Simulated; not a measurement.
Response to strain in Au

Take Au in the fcc (Cu type) structure (space group Fm-3m, No. 225; a = 4.158 Å; relaxed with 0.1 eV smearing) as the base. Axes: x, y, z lie along the cube axes.

Strains are applied to the cell and any free atomic positions relax; under biaxial strain the out-of-plane vector relaxes too.

All numbers come from PBE (PAW, no spin-orbit coupling).

Candidates:
(a) biaxial strain −1.00 %, plane normal [001], relaxed out of plane
(b) biaxial strain −3.00 %, plane normal [001], relaxed out of plane
(c) biaxial strain +0.50 %, plane normal [001], relaxed out of plane
(d) biaxial strain +2.50 %, plane normal [001], relaxed out of plane

**Question.** Order them by out-of-plane strain, lowest first.

**Answer.** (d) biaxial strain +2.50 %, plane normal [001], relaxed out of plane (-4.35 %), (c) biaxial strain +0.50 %, plane normal [001], relaxed out of plane (-0.88 %), (a) biaxial strain −1.00 %, plane normal [001], relaxed out of plane (+1.77 %), (b) biaxial strain −3.00 %, plane normal [001], relaxed out of plane (+5.13 %)

Stability against distortions was not tested.
